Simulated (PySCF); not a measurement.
PySCF 2.14.0, B3LYP/def2-svp, df: Al(Me)(OH)(OSiMe3) ([CH3][Al]([OH])[O][Si](C)(C)C), 21 atoms. The geometry is a generated start, not checked to be a minimum at this level.

```yaml
task: energy
method: b3lyp
basis: def2-svp
two_electron_scheme: density fitting
mol.max_memory: 3000 MB
mf.max_cycle: 100
mf.init_guess: minao (default)
mf.DIIS: CDIIS (default)
mf.conv_tol: 1e-09 (default)
mf.grids.level: 3 (default)
basis_functions: 185
grid_points: 250504
```

```xyz
21

Al    -0.4915     2.0139     0.8492
C      0.6418     3.3787    -0.0530
H      1.7005     3.2075     0.1358
H      0.3930     4.3825     0.2850
H      0.5075     3.3380    -1.1322
O     -1.6173     2.4504     1.9647
H     -2.2446     2.6840     2.6316
O     -0.2597     0.4044     0.4150
Si     0.0033    -1.1039    -0.1628
C      0.2003    -2.3090     1.3020
C     -1.5025    -1.5809    -1.2319
C      1.5998    -1.0515    -1.2054
H      0.4522    -3.3052     0.9545
H     -0.7156    -2.3832     1.8796
H      0.9877    -1.9885     1.9774
H     -2.4135    -1.5872    -0.6399
H     -1.3849    -2.5678    -1.6724
H     -1.6479    -0.8695    -2.0406
H      2.4355    -0.6834    -0.6179
H      1.4887    -0.3940    -2.0625
H      1.8671    -2.0354    -1.5762
```

One run each on 2 threads, 1 BLAS thread. Values of diis_space tried: 3, 5, 8 (default), 12, 20.

Problem. Which value of diis_space needs the fewest Fock builds, and what happens away from it?

Solution. Fewest Fock builds, within one of each other: 5 with 13, 8 (default) with 13, 12 with 13, 20 with 13. The count rises to 21 at 3. All converge to one solution.

```json
[
 {"diis_space": "3", "Fock builds": "21", "end": "same solution"},
 {"diis_space": "5", "Fock builds": "13", "end": "same solution"},
 {"diis_space": "8 (default)", "Fock builds": "13", "end": "same solution"},
 {"diis_space": "12", "Fock builds": "13", "end": "same solution"},
 {"diis_space": "20", "Fock builds": "13", "end": "same solution"}
]
```
